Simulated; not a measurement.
# How far to go with shifted k-point meshes: GaN (R3m, 2 atoms in the cell)

```
CELL_PARAMETERS angstrom
      0.00000     2.24870     2.24870
      2.24870     0.00000     2.24870
      2.24870     2.24870     0.00000
ATOMIC_POSITIONS crystal
  Ga 0.00642 0.00642 0.00642
  N  0.25000 0.25000 0.25000
```

Computed with PBE (plane waves, PAW).

Base settings: basis.ecutwfc = 30.9 Ry; kpoints.mp_grid.grid = 9 9 9; hamiltonian.xc = pbe; hamiltonian.pseudopotentials = {kind: paw} (the program's default PAW files); scf.occupations.method = fermi_dirac; scf.occupations.width = 0.0015 Ry.

In this ladder: kpoints.mp_grid.shift = 0.5 0.5 0.5.

Shifted meshes do not hold Γ, so a gap read on them misses any band edge there.

Only quantities that move along the ladder and can be compared are tabulated.

The count of work is k-points × plane waves × bands × iterations; it is no time. 

The starting cell has typed, rounded lattice constants, without a prior relaxation at this level. Its lattice was rescaled by up to half a per cent. One atom was moved a little off its site on purpose. In the base run, with a pressure of about 7 GPa the cell is away from its equilibrium volume at this level. The program's pressure includes its estimate of the finite-basis (Pulay) stress.

```tsv
kpoints.mp_grid.grid	free energy less the last step's (meV/atom)	pressure (GPa)	largest difference of a force vector from the last step's (eV/Å)	gap on the mesh (eV)	count of work / last
2 2 2	22.89	6.73	0.474	4.551	0.0011
3 3 3	0.66	6.60	0.054	3.572	0.0033
4 4 4	-0.15	6.57	0.010	2.999	0.0055
5 5 5	-0.04	6.57	0.000	2.650	0.010
6 6 6	-0.01	6.57	0.001	2.424	0.015
7 7 7	0.02	6.57	0.001	2.268	0.024
8 8 8	0.03	6.57	0.000	2.158	0.033
9 9 9	0.00	6.57	0.000	2.076	0.046
10 10 10	0.00	6.57	0.000	2.014	0.060
11 11 11	0.00	6.57	0.000	1.966	0.080
12 12 12	0.00	6.57	0.000	1.928	0.099
13 13 13	0.00	6.57	0.000	1.898	0.13
15 15 15	0.01	6.57	0.000	1.852	0.19
16 16 16	0.00	6.57	0.000	1.836	0.22
18 18 18	0.00	6.57	0.000	1.809	0.31
20 20 20	0.00	6.57	0.000	1.790	0.42
22 22 22	0.00	6.57	0.000	1.775	0.55
25 25 25	0.00	6.57	0.000	1.760	0.80
27 27 27	0.00	6.57	0.000	1.752	1.0
```

Coarsest kpoints.mp_grid.grid that holds the pressure within 0.1 GPa of the last step, with all finer ones: 3 3 3, at 0.0033 of the last step's count of work; the step before is off by 0.15 GPa.

Coarsest kpoints.mp_grid.grid that holds the free energy within 2 meV/atom of the last step, with all finer ones: 3 3 3, at 0.0033 of the last step's count of work; the step before is off by 23 meV/atom.

Keys are those of the program.
